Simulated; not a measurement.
The starting structures come from a database of crystals and need not be the phases stable at ambient conditions.

By PBEsol, the system below comes out a metal.

Input:

```yaml
crystal:
  lattice:
    - [3.17906, 0.00000, 0.00000]
    - [0.00000, 3.17906, 0.00000]
    - [0.00000, 0.00000, 3.17906]
  atoms:
    - { symbol: Ti, position: [0.00000, 0.00000, 0.00000] }
    - { symbol: Al, position: [0.50000, 0.50000, 0.50000] }
```

Space group of this cell: Pm-3m, CsCl type. The cell is taken as given; by PBEsol its mean pressure is -2.5 GPa.

G/A is the ballistic (Sharvin) conductance of the perfect crystal per area. The current runs along the normal of the first two printed vectors, the (001) plane. Channels are counted on a mesh of 30 × 30 wavevectors across the current (28 × 28 where the lengths across it are stretched), so differences of a few hundredths may partly come from the mesh. All runs by the program, plane waves and PAW, without spin-orbit coupling; the base is PBEsol.

```
run                                                      mean pressure (GPa)  G/A, both spins (10¹⁵ S/m²)
-------------------------------------------------------  -------------------  ---------------------------
base                                                                    -2.5                         0.84
all lengths scaled by 0.98                                               5.0                            …
all lengths scaled by 1.02                                              -8.2                         0.85
lengths across the current scaled by 0.98, ions clamped                  2.3                            …
lengths across the current scaled by 1.02, ions clamped                 -6.4                         0.86
lengths along the current scaled by 0.97, ions clamped                   1.1                            …
lengths along the current scaled by 1.03, ions clamped                  -5.5                         0.78
```

Task: What belongs in the gaps?

Result: 
- all lengths scaled by 0.98, G/A, both spins (10¹⁵ S/m²): 0.87
- lengths across the current scaled by 0.98, ions clamped, G/A, both spins (10¹⁵ S/m²): 0.87
- lengths along the current scaled by 0.97, ions clamped, G/A, both spins (10¹⁵ S/m²): 0.87
